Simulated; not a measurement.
zinc blende AlSb, (001) cell, strained to InP (held in plane at the lattice of InP): strain -4.25 and -4.25 % in plane, +3.82 % along the normal after relaxing.

```
CELL_PARAMETERS angstrom
      4.21475     0.00000     0.00000
      0.00000     4.21475     0.00000
      0.00000     0.00000     6.46285
ATOMIC_POSITIONS crystal
  Al 0.00000 0.00000 0.00000
  Sb 0.50000 0.00000 0.25000
  Al 0.50000 0.50000 0.50000
  Sb 0.00000 0.50000 0.75000
```

Values marked by level come from PBE (plane waves to 420 eV, PAW); HSE06 (plane waves to 420 eV, PAW). Geometries and values that name no level are of the first. Spin–orbit coupling is left out; with elements this heavy it can move edges by tenths of an eV. Its k-point mesh 7×7×5, Fermi–Dirac width 0.01 eV. HSE06 ran on meshes of its own (5×5×3); its edges and gaps are taken over the mesh and over extra points off it, mostly where PBE has its edges.

All levels ran on one geometry.

```json
[
 {"level": "PBE", "mesh": "7×7×5", "gap (eV)": "0.88", "valence edge over the mean potential (eV)": "2.26", "conduction edge (eV)": "3.14"},
 {"level": "HSE06", "mesh": "5×5×3", "gap (eV)": "1.40", "valence edge over the mean potential (eV)": "1.90", "conduction edge (eV)": "3.30"}
]
```
